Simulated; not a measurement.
A structure of Co 6H (hcchcc) (a stacking that need not occur in nature; started ferromagnetic) off equilibrium:

```yaml
crystal:
  lattice:
    - [2.49060, 0.00000, 0.00000]
    - [-1.24530, 2.15692, 0.00000]
    - [0.00000, 0.00000, 12.20141]
  atoms:
    - { symbol: Co, position: [0.00000, 0.00000, 0.00000], spin: 1.7 }
    - { symbol: Co, position: [0.66667, 0.33333, 0.16667], spin: 1.7 }
    - { symbol: Co, position: [0.33333, 0.66667, 0.33333], spin: 1.7 }
    - { symbol: Co, position: [0.00000, 0.00000, 0.50000], spin: 1.7 }
    - { symbol: Co, position: [0.33333, 0.66667, 0.66667], spin: 1.7 }
    - { symbol: Co, position: [0.66667, 0.33333, 0.83333], spin: 1.7 }
```

Level of theory: PBE (plane waves to 420 eV, PAW). Spin–orbit coupling is left out. Its k-point mesh 27×27×8, Fermi–Dirac width 0.1 eV.

What forces act on the atoms (eV/Å, in the order given), and what is the pressure?


```csv
atom,Fx,Fy,Fz
Co1,0.000,0.000,0.000
Co2,0.000,0.000,-0.056
Co3,0.000,0.000,0.056
Co4,0.000,0.000,0.000
Co5,0.000,0.000,-0.056
Co6,0.000,0.000,0.056
```

Pressure: -0.36 GPa.
